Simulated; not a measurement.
Start of a relaxation of (GaAs)7/(MgSe)7 wurtzite (11-20) superlattice on MgSe (GaAs and MgSe held in this type, which need not be the stable form):

```
CELL_PARAMETERS angstrom
      7.37385     0.00000     0.00000
      0.00000     6.86427     0.00000
      0.00000     0.00000    28.75936
ATOMIC_POSITIONS crystal
  Ga 0.00000 0.00000 0.00000
  As 0.00000 0.37600 0.00000
  Ga 0.66667 0.50000 0.00000
  As 0.66667 0.87600 0.00000
  Ga 0.50000 0.00000 0.06884
  As 0.50000 0.37600 0.06884
  Ga 0.16667 0.50000 0.06884
  As 0.16667 0.87600 0.06884
  Ga 0.00000 0.00000 0.13767
  As 0.00000 0.37600 0.13767
  Ga 0.66667 0.50000 0.13767
  As 0.66667 0.87600 0.13767
  Ga 0.50000 0.00000 0.20651
  As 0.50000 0.37600 0.20651
  Ga 0.16667 0.50000 0.20651
  As 0.16667 0.87600 0.20651
  Ga 0.00000 0.00000 0.27535
  As 0.00000 0.37600 0.27535
  Ga 0.66667 0.50000 0.27535
  As 0.66667 0.87600 0.27535
  Ga 0.50000 0.00000 0.34419
  As 0.50000 0.37600 0.34419
  Ga 0.16667 0.50000 0.34419
  As 0.16667 0.87600 0.34419
  Ga 0.00000 0.00000 0.41302
  As 0.00000 0.37600 0.41302
  Ga 0.66667 0.50000 0.41302
  As 0.66667 0.87600 0.41302
  Mg 0.50000 0.00000 0.48445
  Se 0.50000 0.37600 0.48445
  Mg 0.16667 0.50000 0.48445
  Se 0.16667 0.87600 0.48445
  Mg 0.00000 0.00000 0.55847
  Se 0.00000 0.37600 0.55847
  Mg 0.66667 0.50000 0.55847
  Se 0.66667 0.87600 0.55847
  Mg 0.50000 0.00000 0.63249
  Se 0.50000 0.37600 0.63249
  Mg 0.16667 0.50000 0.63249
  Se 0.16667 0.87600 0.63249
  Mg 0.00000 0.00000 0.70651
  Se 0.00000 0.37600 0.70651
  Mg 0.66667 0.50000 0.70651
  Se 0.66667 0.87600 0.70651
  Mg 0.50000 0.00000 0.78053
  Se 0.50000 0.37600 0.78053
  Mg 0.16667 0.50000 0.78053
  Se 0.16667 0.87600 0.78053
  Mg 0.00000 0.00000 0.85455
  Se 0.00000 0.37600 0.85455
  Mg 0.66667 0.50000 0.85455
  Se 0.66667 0.87600 0.85455
  Mg 0.50000 0.00000 0.92857
  Se 0.50000 0.37600 0.92857
  Mg 0.16667 0.50000 0.92857
  Se 0.16667 0.87600 0.92857
```

Level of theory: PBE (plane waves to 420 eV, PAW). Scalar-relativistic, without spin–orbit coupling. Its k-point mesh 4×5×1, Fermi–Dirac width 0.01 eV.

Held fixed: cell quantities a, b, angles; free forces relaxed under 0.02 eV/Å.

Problem. What does it relax into, and how much energy is released?

Solution. The energy falls by 0.531 eV, and the end has space group Pmc2_1, which the start had and the run cannot lower.

```
CELL_PARAMETERS angstrom
      7.37385     0.00000     0.00000
      0.00000     6.86427     0.00000
      0.00000     0.00000    28.85690
ATOMIC_POSITIONS crystal
  Ga 0.99077 0.99747 0.00393
  As 0.99090 0.36252 0.99928
  Ga 0.67589 0.49747 0.00393
  As 0.67577 0.86252 0.99928
  Ga 0.50688 0.98699 0.06824
  As 0.48893 0.36050 0.06845
  Ga 0.15979 0.48699 0.06824
  As 0.17774 0.86050 0.06845
  Ga 0.00289 0.98870 0.13736
  As 0.99240 0.36197 0.13778
  Ga 0.66378 0.48870 0.13736
  As 0.67427 0.86197 0.13778
  Ga 0.50241 0.98901 0.20651
  As 0.49244 0.36202 0.20651
  Ga 0.16426 0.48901 0.20651
  As 0.17423 0.86202 0.20651
  Ga 0.00289 0.98870 0.27567
  As 0.99240 0.36197 0.27525
  Ga 0.66378 0.48870 0.27567
  As 0.67427 0.86197 0.27525
  Ga 0.50688 0.98699 0.34479
  As 0.48893 0.36050 0.34458
  Ga 0.15979 0.48699 0.34479
  As 0.17774 0.86050 0.34458
  Ga 0.99077 0.99747 0.40909
  As 0.99090 0.36252 0.41374
  Ga 0.67589 0.49747 0.40909
  As 0.67577 0.86252 0.41374
  Mg 0.49846 0.00616 0.48479
  Se 0.50840 0.38890 0.48323
  Mg 0.16820 0.50616 0.48479
  Se 0.15827 0.88890 0.48323
  Mg 0.99537 0.01115 0.55836
  Se 0.00436 0.38960 0.55955
  Mg 0.67130 0.51115 0.55836
  Se 0.66231 0.88960 0.55955
  Mg 0.49773 0.01167 0.63311
  Se 0.50233 0.39053 0.63227
  Mg 0.16893 0.51167 0.63311
  Se 0.16434 0.89053 0.63227
  Mg 0.99902 0.01081 0.70651
  Se 0.00124 0.38984 0.70651
  Mg 0.66764 0.51081 0.70651
  Se 0.66542 0.88984 0.70651
  Mg 0.49773 0.01167 0.77991
  Se 0.50233 0.39053 0.78076
  Mg 0.16893 0.51167 0.77991
  Se 0.16434 0.89053 0.78076
  Mg 0.99537 0.01115 0.85467
  Se 0.00436 0.38960 0.85347
  Mg 0.67130 0.51115 0.85467
  Se 0.66231 0.88960 0.85347
  Mg 0.49846 0.00616 0.92823
  Se 0.50840 0.38890 0.92979
  Mg 0.16820 0.50616 0.92823
  Se 0.15827 0.88890 0.92979
```
